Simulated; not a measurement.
Start from Pb in the fcc (Cu type) structure (space group Fm-3m, No. 225; a = 5.040 Å; relaxed with 0.1 eV smearing). Axes: x, y, z lie along the cube axes.

All numbers come from PBE (PAW, no SOC).

Strains are applied to the cell and any free atomic positions relax.

One change was made to it. Results:

```json
[
 {"quantity": "energy relative to the base (free energy F)", "base": "0 meV/atom", "after": "+0.8 meV/atom"},
 {"quantity": "shortest interatomic distance", "base": "3.564 Å", "after": "3.523 Å"}
]
```

### Question
What was done to the base?
A. tensor shear ε_xy = +1.43 %
B. tensor shear ε_xy = +1.14 %
C. tensor shear ε_xy = +0.29 %
D. tensor shear ε_xy = +0.86 %
E. tensor shear ε_xy = +2.00 %

### Answer
B, tensor shear ε_xy = +1.14 %. For comparison, the shortest interatomic distance in the other runs: tensor shear ε_xy = +1.43 % gives 3.513 Å; tensor shear ε_xy = +2.00 % gives 3.493 Å; tensor shear ε_xy = +0.86 % gives 3.533 Å; tensor shear ε_xy = +0.29 % gives 3.553 Å.

Whether these cells are dynamically stable was not tested.
